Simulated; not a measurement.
Consider the following.

Host crystal: monoclinic HfO2, with a band gap (PBE, scalar-relativistic without spin-orbit coupling).

End structure of F on the 1x1 (100) surface of monoclinic HfO2 (cut with top plane 2 O), one in a 1x1 cell, started at the site 'bridge O-O (span 5.3 Å)':

```yaml
crystal:
  lattice:
    - [5.21201, 0.00000, 0.00000]
    - [0.00000, 5.35246, 0.00000]
    - [0.00000, 0.00000, 28.50000]
  atoms:
    - { symbol: O, position: [0.18629, 0.86339, 0.33630] }
    - { symbol: O, position: [0.31371, 0.36339, 0.33630] }
    - { symbol: Hf, position: [0.07292, 0.16028, 0.37287] }
    - { symbol: Hf, position: [0.42708, 0.66028, 0.37287] }
    - { symbol: O, position: [0.73895, 0.90072, 0.39944] }
    - { symbol: O, position: [0.76105, 0.40072, 0.39944] }
    - { symbol: O, position: [0.24321, 0.43921, 0.42373] }
    - { symbol: O, position: [0.25679, 0.93921, 0.42373] }
    - { symbol: Hf, position: [0.55357, 0.17504, 0.45058] }
    - { symbol: Hf, position: [0.94643, 0.67504, 0.45058] }
    - { symbol: O, position: [0.66702, 0.50181, 0.48738] }
    - { symbol: O, position: [0.83298, 0.00181, 0.48738] }
    - { symbol: O, position: [0.16554, 0.67294, 0.51230] }
    - { symbol: O, position: [0.33121, 0.17304, 0.51206] }
    - { symbol: Hf, position: [0.04786, 0.99875, 0.54991] }
    - { symbol: Hf, position: [0.45300, 0.49786, 0.54925] }
    - { symbol: O, position: [0.74200, 0.74196, 0.57778] }
    - { symbol: O, position: [0.75739, 0.24710, 0.57792] }
    - { symbol: O, position: [0.25021, 0.26705, 0.59973] }
    - { symbol: O, position: [0.25260, 0.76131, 0.59957] }
    - { symbol: Hf, position: [0.54152, 0.00617, 0.63739] }
    - { symbol: Hf, position: [0.94583, 0.50571, 0.62360] }
    - { symbol: O, position: [0.76095, 0.27558, 0.66819] }
    - { symbol: O, position: [0.78037, 0.75654, 0.66810] }
    - { symbol: F, position: [0.28946, 0.00712, 0.68605] }
```

Slab: 25 atoms, 9.3 Å thick at the start under the adsorbate (thin: gaps and levels are the slab's own); k 4x4x1, smearing 0.01 eV, dipole-corrected; single point; no symmetry held, on the structure that PBE left; spin-polarised, ending with about 1.0 μB a cell, a value that depends on the mesh; orders that need a larger cell were not tried, no spin-orbit, no U, no dispersion correction. The slab shows only a very small gap between filled and empty levels on its mesh. The program's check for a lower electronic state was not made. At the end it is bonded to Hf. In PBE it is, or lies within 0.03 eV of, the lowest of the starts that converged; the order may differ at this level.

A negative adsorption energy means that the adsorbate is more stable on the surface than in its reference.

Question: Estimate the work function of the top face that r2SCAN, at the PBE geometry and the start's symmetry returns for this input.

Answer: 9.08 eV

Question: Give the change of the step from the bottom to the top vacuum level, against the clean slab at the level r2SCAN, at the PBE geometry and the start's symmetry.

Answer: 1.52 eV

Question: Estimate the adsorption energy against ½ F2(g) at the same level that r2SCAN, at the PBE geometry and the start's symmetry returns for this input.

Answer: -1.94 eV
